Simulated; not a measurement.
A 95-atom cell of Sn on the Si site + C vacancy in 4H silicon carbide, charge +2, off equilibrium (a step of a relaxation). The numbers are results of PBE, PAW (plane waves to 420 eV), not measurements. 2×2×2 shifted k-points, no spin polarisation. The relaxation began from the geometry relaxed at the charge before, with small random moves.

```
95
Lattice="9.282 0.000 0.000 0.000 10.718 0.000 0.000 0.000 10.129" Properties=species:S:1:pos:R:3 pbc="T T T"
Sn     0.008     0.228     4.964
Si     0.001    -0.017    10.096
Si     0.003     1.768     2.319
Si    -0.002     3.598     7.614
Si     1.573     0.885     7.645
Si     1.728     2.768     5.142
Si     1.557     2.682    10.108
Si     1.550     4.480     2.521
C      0.003    -0.039     1.908
C     -0.002     0.043     7.105
C      0.003     3.571     9.509
C      1.562     0.896     9.531
C      1.559     2.677     1.918
C      1.544     2.675     6.984
C      1.533     4.453     4.431
Si     0.002     5.378     5.079
Si     0.002     5.370    10.127
Si     0.001     7.149     2.523
Si     0.000     8.927     7.597
Si     1.549     6.263     7.597
Si     1.550     8.037     5.059
Si     1.556     8.028    10.120
Si     1.598     9.789     2.495
C      0.003     5.357     1.901
C      0.002     5.363     6.963
C      0.001     7.147     4.430
C      0.002     8.919     9.502
C      1.550     6.247     9.494
C      1.553     8.018     1.881
C      1.548     8.049     6.953
C      1.668     9.790     4.368
Si     3.136    -0.032     5.070
Si     3.115    -0.009    10.121
Si     3.115     1.767     2.512
Si     3.118     3.598     7.614
Si     4.642     0.886     7.597
Si     4.644     2.700     5.075
Si     4.645     2.671    10.126
Si     4.644     4.465     2.519
C      3.114    -0.004     1.880
C      3.096     0.001     6.962
C      3.106     1.760     4.426
C      3.101     3.576     9.510
C      4.644     0.896     9.488
C      4.644     2.676     1.895
C      4.644     2.681     6.963
C      4.641     4.460     4.428
Si     3.113     5.376     5.069
Si     3.100     5.369    10.127
Si     3.099     7.135     2.521
Si     3.100     8.928     7.596
Si     4.643     6.266     7.599
Si     4.643     8.025     5.059
Si     4.643     8.035    10.124
Si     4.644     9.803     2.527
C      3.097     5.348     1.895
C      3.095     5.364     6.959
C      3.091     7.137     4.425
C      3.097     8.929     9.496
C      4.643     6.250     9.496
C      4.642     8.027     1.892
C      4.642     8.040     6.952
C      4.645     9.805     4.427
Si     6.152    -0.029     5.069
Si     6.171    -0.010    10.124
Si     6.173     1.767     2.510
Si     6.170     3.596     7.617
Si     7.706     0.886     7.644
Si     7.551     2.773     5.145
Si     7.729     2.682    10.111
Si     7.737     4.481     2.519
C      6.173    -0.005     1.880
C      6.188     0.001     6.960
C      6.181     1.762     4.425
C      6.187     3.577     9.511
C      7.723     0.896     9.531
C      7.731     2.677     1.919
C      7.740     2.674     6.983
C      7.752     4.455     4.430
Si     6.169     5.377     5.070
Si     6.188     5.369    10.127
Si     6.186     7.136     2.523
Si     6.183     8.928     7.593
Si     7.736     6.261     7.599
Si     7.732     8.034     5.059
Si     7.729     8.030    10.117
Si     7.689     9.791     2.494
C      6.189     5.350     1.895
C      6.190     5.363     6.960
C      6.193     7.136     4.425
C      6.188     8.930     9.494
C      7.737     6.248     9.495
C      7.733     8.020     1.881
C      7.737     8.047     6.953
C      7.621     9.789     4.370
```

**Question.** Which atoms (counted from 1) feel the largest forces, and how much energy is released by the end of this relaxation?

**Answer.** 
```tsv
atom	Fx	Fy	Fz	size (eV/Å)
Sn1	-0.11	0.67	0.23	0.72
C31	0.19	-0.28	-0.08	0.35
Si69	0.23	-0.21	-0.01	0.31
Si6	-0.20	-0.22	0.05	0.30
C95	-0.16	-0.22	-0.09	0.28
```
Relaxation lowers the energy by 0.043 eV.
